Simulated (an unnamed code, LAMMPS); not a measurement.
Crystalline Si, 1000 atoms, one frame of classical dynamics at 450 K, cell scaled from the potential's lattice parameter to the PBE one and held

Cell 27.35 × 27.35 × 27.35 Å, Si1000, 1000 atoms. Prepared with modified Tersoff potential of Kumagai et al. (Si.tersoff.mod) run with LAMMPS: 30 ps at 450 K at fixed volume, last frame. 

Calculation: PBE, support functions at accuracy medium on the grid of 420 eV (PAW; the unnamed code).

Basis: localised support functions (accuracy medium) on a full density matrix. k-points: zone centre alone; occupations: Fermi-Dirac, 0.039 eV; spin polarisation not allowed. Scalar-relativistic, no spin-orbit coupling.

* **energy of this one frame (with the electrons' smearing term) over the static perfect crystal, per atom**: 41 meV/atom
* **Kohn-Sham gap of the cell on its k-mesh**: 0.49 eV
* **coordination (neighbours within 2.776 Å)**: 100.0 % 4-fold
* **Si-Si bonds, mean ± spread**: 2.372 ± 0.057 Å
* **bond angles, mean ± spread**: 109.4° ± 3.3°
* **pressure (static part)**: 0.25 GPa
* **cost of the final run**: about 40 core-minutes (a rough figure), 12 SCF iterations, 19 GiB
